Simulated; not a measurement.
Take PbO (space group P4/nmm, No. 129; a = 4.0342 Å, c = 4.9937 Å; layered, stacked along the Cartesian z axis) as the base. Axes: x, y, z lie along a, b, c of the conventional cell.

Calculations: plane-wave PAW DFT at the PBE-D3(BJ) level (unnamed code 420 eV), no spin-orbit coupling.

It is then changed as follows: uniaxial strain ε_xx = −3.00 %, all other strain components held at zero, atoms relaxed at fixed cell.

### Question
Predict the stress tensor and what it implies for the stiffness.

### Answer
Stress of the strained cell less that of the base (GPa, compression positive):
```
   2.11    0.00    0.00
   0.00    2.09    0.00
   0.00    0.00    0.52
```

Then −Δσ_ii/ε with ε = -0.0300 gives secant stiffness values (nonlinear terms included at this strain): C11 ≈ 70 GPa, C12 ≈ 70 GPa and C13 ≈ 17 GPa.

Stability against distortions was not tested. The program warned that a D3 coordination switch lies within reach, so dispersion energies are less smooth here.
